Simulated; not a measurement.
**A computed series for Ge2Sb2Te5: pressure series**

Take Ge₂Sb₂Te₅ in the Petrov stacking (space group P-3m1, No. 164; a = 4.214 Å, c = 17.690 Å) as the base. Here the Ge layers lie towards the van der Waals gap and the Sb layers inside the block; the Kooi–De Hosson stacking, with the two swapped, is usually computed to be lower in energy.

Cell and atoms are relaxed at each pressure.

Calculations: unnamed code, r2SCAN+rVV10, PAW, cutoff 500 eV, scalar-relativistic without spin-orbit coupling, earlier PAW set.

Notes on the quantities. enthalpy: H = E + PV relative to the base's energy.

```json
[
 {"case": "base", "c/a ratio": "4.198", "enthalpy": "–", "lattice parameter a": "4.214 Å"},
 {"case": "pressure 0.3 GPa", "c/a ratio": "4.180", "enthalpy": "+0.06 eV/atom", "lattice parameter a": "4.207 Å"},
 {"case": "pressure 0.7 GPa", "c/a ratio": "(withheld)", "enthalpy": "+0.13 eV/atom", "lattice parameter a": "4.199 Å"},
 {"case": "pressure 1.5 GPa", "c/a ratio": "4.122", "enthalpy": "+0.28 eV/atom", "lattice parameter a": "4.181 Å"},
 {"case": "pressure 3 GPa", "c/a ratio": "(withheld)", "enthalpy": "+0.54 eV/atom", "lattice parameter a": "4.150 Å"}
]
```

Question: What belongs in the blanks?

Answer: 
- pressure 0.7 GPa, c/a ratio: 4.154
- pressure 3 GPa, c/a ratio: 4.084

Load acts through the strain it causes; cell and atoms are relaxed under it. Stability against distortions was not tested. All final runs are without spin polarisation.
